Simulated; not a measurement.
Unnamed-code run on a (111) slab of MoSi2 (cut from a parent of space group no. 139; 18 atoms in the cell): self-consistent single point.

Method of the run: PBE, PAW files (plane waves; the unnamed code).

```
MoSi2
1.0
    4.53963     0.00000     0.00000
    2.26981     8.17157     0.00000
    0.00000     0.00000    20.17070
Si Mo
12 6
Direct
  0.86282   0.17436   0.43676
  0.74580   0.40840   0.34704
  0.59353   0.71293   0.38271
  0.01509   0.86982   0.40109
  0.40140   0.09720   0.54487
  0.28438   0.33124   0.45514
  0.13211   0.63578   0.49081
  0.55367   0.79266   0.50919
  0.93998   0.02005   0.65296
  0.82296   0.25408   0.56324
  0.67069   0.55862   0.59891
  0.09225   0.71551   0.61729
  0.43896   0.02209   0.41892
  0.16967   0.56066   0.36487
  0.97753   0.94493   0.52703
  0.70825   0.48351   0.47297
  0.51611   0.86778   0.63513
  0.24682   0.40635   0.58108
```

Reference input (self-consistent single point, DFT, PBE, plane waves, PAW files): basis.ecutwfc = 420 eV; kpoints.mp_grid.grid = 8 8 1; hamiltonian.xc = pbe; hamiltonian.pseudopotentials = {kind: paw} (the program's default PAW files); scf.occupations.method = cold; scf.occupations.width = 0.2 eV. This run's input differs from it in these lines:

```diff
@@ -37,3 +37,3 @@
     method: cold
-    width: 0.2 eV
+    width: 0.1 eV
 output:
```

The program printed (abridged):

```
SCF iter   1: F=—  HF=-37372.902954 eV  |F-HF|=—  |Δ(HF+E_count)|=         —  Δρ=5.05e-2  dr2=5.24e1  ethr=3.10e-3  ⟨swp⟩=12.9  Hψ=11173  notcnv=0
all-band conjugate gradients solve this SCF's bands
preconditioner: auto → LDOS
SCF iter   2: F=—  HF=-37378.663222 eV  |F-HF|=—  |Δ(HF+E_count)|=    5.76e0  S|Δr|=    0.00e0  Δρ=6.76e-2  dr2=1.23e2  ethr=3.10e-3  ⟨swp⟩=4.1  Hψ=4597  notcnv=0  defer=226  recentre
   [... lines left out ...]
SCF iter   9: F=—  HF=-37363.343128 eV  |F-HF|=—  |Δ(HF+E_count)|=   1.30e-4  S|Δr|=    0.00e0  Δρ=1.07e-5  dr2=1.69e-6  ethr=1.56e-8  ⟨swp⟩=2.1  Hψ=2706  notcnv=0  defer=239
SCF iter  10: F=—  HF=-37363.343129 eV  |F-HF|=—  |Δ(HF+E_count)|=   6.57e-7  S|Δr|=    0.00e0  Δρ=3.72e-6  dr2=2.48e-7  ethr=1.28e-9  ⟨swp⟩=3.0  Hψ=3650  notcnv=0  defer=239
SCF iter  11: F=-37363.343129 eV  HF=-37363.343129 eV  |F-HF|=4.67e-8  |Δ(HF+E_count)|=   1.56e-7  S|Δr|=    0.00e0  Δρ=1.40e-6  dr2=1.89e-8  ethr=7.58e-11  ⟨swp⟩=23.4  Hψ=11407  notcnv=0
SCF 1 converged in 11 iterations: F = -37363.343129 eV  dr2 = 1.89e-8
Stability not checked (fill_not_monotonic)
Free energy (F): -37363.343129 eV
Internal energy: -37363.347488 eV  (E = F + TS)
E sigma→0 (E₀):  -37363.344582 eV
Entropy (-TS):   0.004359 eV (0.242 meV/atom)
Fermi energy:    2.164327 eV
--- Forces (eV/Å), atoms counted from 1 ---
  atom   1  Si     0.00000000     0.04414546    -0.30214178
  atom   2  Si     0.00000000     0.62679068     0.12250008
  atom   3  Si     0.00000000    -0.06304462     0.09687785
  atom   4  Si     0.00000000    -0.54106669    -0.12410150
   [... lines left out ...]
  atom  18  Mo     0.00000000     0.10428469    -1.23368346
--- Stress (GPa, compression-positive) ---
       -2.176743       0.000000       0.000000
        0.000000      -2.163633       0.293759
        0.000000       0.293759      -2.011793
  P = ⅓ Tr σ = -2.1174 GPa (-21.174 kbar)
  The stress holds the Pulay correction. Without it, at fixed plane waves, as pw.x and ABINIT print it: P = -2.1235 GPa
```

The run converged in 11 iterations. Against the reference run the free energy is nearly the same (within 1 meV/atom) and the largest force goes from 1.306 to 1.256 eV/Å.

The starting cell has typed, rounded lattice constants, without a prior relaxation at this level. The slab is cut from that crystal, and its faces are unrelaxed. Spin polarisation is off. Forces in this geometry exceed 1 eV/Å.

Cost on one core of a shared machine: roughly 60 s.

Keys are those of the unnamed code.
